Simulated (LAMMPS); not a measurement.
Simulation of a melt made from Si (diamond structure), 1000 atoms, at 2360 K and 0 GPa, brought to that temperature within a few picoseconds.

Level of theory: classical MD, pair style meam, file AlSiMgCuFe.meam, run in LAMMPS.

Problem. Predict the density, the mean frequency of the velocity spectrum.

Solution. density: 2.118 ± 0.001 g/cm³; mean frequency of the velocity spectrum: 7.9 THz.
